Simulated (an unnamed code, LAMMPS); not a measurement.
**Σ57 (445) [1-10] symmetric tilt, annealed from start 2, in Si (diamond structure)**

Cell 29.20 × 15.47 × 26.35 Å, Si576, 576 atoms. Prepared with modified Tersoff potential of Kumagai et al. (Si.tersoff.mod) (LAMMPS): 40 ps at 1250 K, cooling over 40 ps and minimisation with the cell free along the normal, at the potential's lattice parameter; then scaled to the PBE one. 

The numbers are results of PBE, support functions at accuracy medium on the grid of 420 eV (PAW; the unnamed code), not measurements.

Basis: localised support functions (accuracy medium) on a full density matrix. k-points: zone centre alone; occupations: Fermi-Dirac, 0.020 eV; spin polarisation not allowed. Spin-orbit coupling is left out.

Geometry partly relaxed: the largest remaining force component is 0.125 eV/Å.

```
Item                                                                                                                                Result
--------------------------------------------------------------------------------------  --------------------------------------------------
energy over the perfect crystal(s), per atom                                                                                   66 meV/atom
boundary energy (mean of two; the reference samples k-space alike but not identically)                                           0.67 J/m²
Kohn-Sham gap of the cell on its k-mesh                                                                                            0.48 eV
weight of the highest filled level on the atoms near the boundaries                                                                   0.77
weight of the lowest empty level on the atoms near the boundaries                                                                     0.46
coordination (neighbours within 2.819 Å)                                                                       99.7 % 4-fold, 0.3 % 5-fold
Si-Si bonds, mean ± spread                                                                                                 2.377 ± 0.045 Å
bond angles, mean ± spread                                                                                                   109.3° ± 5.8°
pressure                                                                                                                         -0.19 GPa
cost of the final run                                                                   roughly 60 core-minutes, 13 SCF iterations, 12 GiB
```
